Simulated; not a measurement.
We consider BaFI (P4/nmm, No. 129), described by G0W0@HSE06 (plane waves, hard PAW, contour deformation, complete-basis limit).

Numerical settings: largest k mesh 4×4×2 (not extrapolated in the mesh).

Cell (measured lattice):

```
CELL_PARAMETERS angstrom
      4.65400     0.00000     0.00000
      0.00000     4.65400     0.00000
      0.00000     0.00000     7.96200
ATOMIC_POSITIONS crystal
  Ba 0.50000 0.00000 0.17040
  Ba 0.00000 0.50000 0.82960
  I  0.50000 0.00000 0.65220
  I  0.00000 0.50000 0.34780
  F  0.00000 0.00000 0.00000
  F  0.50000 0.50000 0.00000
```

What does this level give for the band gap?


band gap: 6.48 eV

Note: GW on a hybrid start was not checked against another program; cell and atoms aren't relaxed at this level; the gap holds a correction of +0.37 eV to the complete basis.

Spin–orbit coupling is not included.

Computed values are for the static lattice.
